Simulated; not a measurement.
O2 on the (0001) surface of wurtzite GaN (2x2 with 3 H on 4 top atoms; a constructed slab, bottom: 3 H on 4 bottom sites), one in a cell of 36 Å², energies for each. Energies are against O2(g), without zero-point or thermal terms; each row is named by its start (#2: over a second H atom, equivalent to the first by the surface's threefold symmetry). No converged result for: 3 more starts.

Host crystal: wurtzite GaN, with a band gap (PBE, scalar-relativistic without spin-orbit coupling).

Method: PBE with D3(BJ) dispersion (plane waves to 420 eV, PAW).

Slab: 48 atoms counting the O2, 13.8 Å thick at the start with caps and adatoms under the adsorbate (thin: gaps and levels are the slab's own); k 4x4x1, smearing 0.01 eV, dipole-corrected; 23 atoms held, the rest relaxed; each run with such symmetry as its start has; spin-polarised from one start with parallel moments (other orders not tried), no spin-orbit, no U.

A negative adsorption energy means that the adsorbate is more stable on the surface than in its reference. Heights count from the host atoms within 0.3 Å of the top one.

| starting site | E_ads (eV) | height (Å) | nearest host atom (Å) | bonded to | change of the vacuum step (eV) | lateral drift (Å) | moment (μB) |
|---|---|---|---|---|---|---|---|
| top H | -0.06 | 2.82 | H 2.85 | none within bonding distance | -0.02 | 0.3 | 2.0 |
| top H #2 | -0.06 | 2.77 | H 2.80 | none within bonding distance | -0.02 | 0.3 | 2.0 |
